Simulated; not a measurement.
# Band gap of Se (R-3, No. 148) at several levels of theory

No measured value is used here.

```
level (code)                                      value (eV)
-------------------------------------------  ---------------
HSE06                               1.79 (indirect)
PBE0                                2.42 (indirect)
r²SCAN0                                         [?]
```

Problem. What belongs in the gaps?

Solution. 
- r²SCAN0, value (eV): 2.57 (indirect)

Computed values are for a static lattice. Spin–orbit coupling is included only where a level's name says +SOC; with heavier elements it mostly lowers gaps and can invert bands.  HSE06, PBE0, r²SCAN0: the cell comes from a level without a dispersion term, which matters for the spacing of layers, chains or molecules. Values are at the PBEsol cell. Cutoffs differ between the levels. The program's density-functional and Hartree–Fock values are scalar-relativistic unless marked +SOC, with PAW data made under PBE.
